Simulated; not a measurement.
Input:

```xyz
4
Lattice="-1.7190 1.7190 5.8235 1.7190 -1.7190 5.8235 1.7190 1.7190 -5.8235" Properties=species:S:1:pos:R:3 pbc="T T T"
Ta     1.7190     0.0000     5.8260
Ta     0.0000     0.0000     8.7378
As     1.7190     0.0000     0.9596
As     0.0000     0.0000     3.8714
```

Level of theory: PBEsol, rigid bands (plane waves, PAW, scalar-relativistic). Condition of this run: hydrostatic pressure -2 GPa (the target of the relaxation). Geometry: cell and atoms relaxed with PBEsol, then loaded as said.

Question: Is this a good metal at this level?

Answer: No. No gap shows, as fits TaAs, a semimetal with few states at the Fermi level. On an 18×18×18 k-mesh, which such small Fermi surfaces make only a rough guide, N(E_F) = 0.121 states/eV a cell at 300 K and the Drude plasma energy along the best axis is 1.15 eV, several times under that of a simple or noble metal.

Spin-orbit coupling is left out; with it, TaAs is a Weyl semimetal, whose bands still touch at isolated points.
